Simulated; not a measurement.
**Refining one setting for Cd (P1, 4 atoms in the cell)**

```xyz
4
Lattice="3.1422 0.0000 0.0000 -1.5711 2.7212 0.0000 0.0000 0.0000 10.1100" Properties=species:S:1:pos:R:3 pbc="T T T"
Cd    -0.0201    -0.0078    -0.0412
Cd     0.0218    -0.0106     5.0677
Cd    -0.0155     1.8627     2.5293
Cd     1.5849     0.8768     7.6092
```

Level of theory: PBE, harder PAW files (source: dft) (plane waves).

The starting cell was generated: these elements placed on a structure prototype, without a prior relaxation; it need not be a known phase or ordering of this composition. Its atoms were displaced at random from the sites of space group no. 194. The program's pressure includes its estimate of the finite-basis (Pulay) stress.

Held fixed: kpoints.mp_grid.grid = 11 11 3; hamiltonian.xc = pbe; hamiltonian.pseudopotentials = {kind: paw, source: dft}; scf.occupations.method = fermi_dirac; scf.occupations.width = 0.136 eV.

ΔF is the free energy per atom less that of the last row (1040 eV).

The first pressure column holds the program's estimate of the finite-basis (Pulay) stress, which hides part of the cutoff error; the other is without it.

| basis.ecutwfc | ΔF (meV/atom) | pressure (GPa) | largest force (eV/Å) | pressure at a fixed set of plane waves (GPa) | plane waves | iterations |
|---|---|---|---|---|---|---|
| 210 eV | 50293.6 | 14.12 | 0.184 | -1451.20 | 611 | 9 |
| 260 eV | 11845.7 | -2.13 | 0.260 | -455.65 | 789 | 9 |
| 310 eV | 2491.3 | 1.77 | 0.184 | -124.16 | 1091 | 9 |
| 365 eV | 347.0 | 2.50 | 0.204 | -21.94 | 1375 | 8 |
| 415 eV | ? | 2.40 | 0.206 | -1.56 | 1653 | 8 |
| 470 eV | 2.0 | 2.42 | 0.205 | 2.17 | 2003 | 8 |
| 520 eV | 0.64 | 2.42 | 0.205 | 2.42 | 2323 | 8 |
| 600 eV | 0.41 | 2.42 | 0.205 | 2.42 | 2885 | 8 |
| 675 eV | 0.37 | 2.42 | 0.205 | 2.42 | 3499 | 8 |
| 780 eV | 0.18 | 2.43 | 0.205 | 2.42 | 4253 | 8 |
| 910 eV | 0.11 | 2.43 | 0.205 | 2.42 | 5383 | 8 |
| 1040 eV | 0.00 | 2.43 | 0.205 | 2.42 | 6587 | 8 |

Task: Some entries are withheld; supply them.

Result: 
- 415 eV, ΔF (meV/atom): 40.3

Keys are those of the program.
